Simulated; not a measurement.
Competing hops of Ga-vacancy pair in tetragonal SrTiO3, charge state +1

System: Ga-vacancy pair (Ga on one host Ti site, one O site vacant) in tetragonal SrTiO3 (charge state +1). The numbers are results of PBE, PAW (plane waves to 420 eV), not measurements.

Settings: 80 host sites, the relaxed PBE lattice, one k-point at (0.250, 0.250, 0.250), smearing 0.01 eV, spin-restricted, no image-charge correction. No zero-point or tunnelling terms. The charge state is imposed; whether it is stable for some Fermi level was not computed. Forms of the defect that were not tried may lie lower.

Barriers: single points on a 2×2×2 k-point mesh shifted by half a step at the bands' geometries.

```
Route                                                                                                  Start site over the lowest site run (eV)  Hop (Å)  Forward barrier (eV)  Backward barrier (eV)   Neighbours at the start  Neighbours at the saddle  Saddle order  Forward, on the band's own sampling (eV)
-----------------------------------------------------------------------------------------------------  ----------------------------------------  -------  --------------------  ---------------------  ------------------------  ------------------------  ------------  ----------------------------------------
a nearby O atom hops onto the vacant site (Ga-vacancy distance between ideal sites 1.97 → 4.41 Å)                                          0.00     2.30                  0.49                   0.19  Ti at 1.93, Ti at 2.06 Å              Ti at 1.77 Å   not checked                                      0.50
a nearby O atom hops onto the vacant site (Ga-vacancy distance between ideal sites 1.97 → 4.24 Å)                                          0.12     2.33                  0.50                   0.31            2 Ti at 1.98 Å              Ti at 1.79 Å   not checked                                      0.50
a nearby O atom hops onto the vacant site (Ga-vacancy distance between ideal sites 1.97 Å throughout)                                      0.12     2.52                  0.52                   0.64  Ga at 1.98; Ti at 1.98 Å              Ga at 1.79 Å   not checked                                      0.54
```

Paths come from climbing-image nudged elastic band runs. Of the routes that converged and passed our checks, the lowest saddle point lies 0.49 eV above the lowest of the sites run (a nearby O atom hops onto the vacant site (Ga-vacancy distance between ideal sites 1.97 → 4.41 Å)); other sites, such as split forms, and other routes may lie lower.  A further band (a nearby O atom hops onto the vacant site (Ga-vacancy distance between ideal sites 1.97 → 4.40 Å), 2.43 Å) gave 0.56 eV forward on its own sampling, 0.69 eV above the lowest site run, but a shoulder points to a second hump between its images, so it is not taken as a result. 1 more band(s) gave no usable saddle point.
